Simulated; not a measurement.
# Bader charge of Ge (e)

Cell A: Ge (diamond, Fd-3m), 2 atoms in the cell, k-point mesh 10×10×10 on the run's own vectors. Conventional cell: a = b = c = 5.7599 Å, α = β = γ = 90.00°.

Cell B: GeO2 (rutile, P4₂/mnm), 6 atoms in the cell, k-point mesh 12×8×8 on the run's own vectors. Conventional cell: a = b = 4.4869 Å, c = 2.9051 Å, α = β = γ = 90.00°.

Computed with an electronic-structure code (plane waves, PAW), the program's default PAW set, cutoff 420 eV, 500 eV for r2SCAN. The structures are at rest with PBE; other levels are single points on them. Neutral cells; Fermi-Dirac smearing of at most 0.05 eV in the solids, energies taken to zero width. The lattices are those relaxed with PBE, so at other levels the solids can be strained, which adds to the spread. Cells are local rest points, mostly with their start's symmetry. A dispersion term ran beside these levels; it doesn't touch the electrons. Electrons of density maxima off the nuclei are shared among the atoms. Mean over the atoms, with the range where they differ; positive means electrons lost.

```tsv
system	PBE	r2SCAN
A	0.00	0.00
B	2.45	?
```

### Question
Complete the blanks.

### Answer

- B, r2SCAN: 2.56

The program is a quantum-chemistry and plane-wave code.
